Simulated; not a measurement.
## KCl, thickness series

Base system: KCl in the rock salt structure (space group Fm-3m, No. 225; a = 6.381 Å). Axes: x, y, z lie along the cube axes.

Free-standing slabs (2 atom(s) a layer) normal to the z axis with 15 Å of vacuum; in-plane cell held at bulk.

Calculations: PBE, without spin-orbit coupling.

Notes on the quantities. layer's space group: with vacuum.

```csv
change,gap character,band gap,layer's space group,shortest interatomic distance
base,–,5.05 eV,–,3.191 Å
1 layer,"indirect, M → Γ",4.61 eV,P4/mmm (No. 123),3.191 Å
2 layers,direct at Γ,4.89 eV,P4/nmm (No. 129),?
3 layers,direct at Γ,4.89 eV,P4/mmm (No. 123),3.151 Å
4 layers,direct at Γ,4.92 eV,P4/nmm (No. 129),3.153 Å
5 layers,direct at Γ,4.93 eV,P4/mmm (No. 123),3.152 Å
6 layers,direct at Γ,4.93 eV,P4/nmm (No. 129),3.152 Å
7 layers,direct at Γ,4.94 eV,P4/mmm (No. 123),3.152 Å
```

Complete the table.


- 2 layers, shortest interatomic distance: 3.148 Å

No phonon test of stability was made. k-point labels follow each cell's own Brillouin zone.
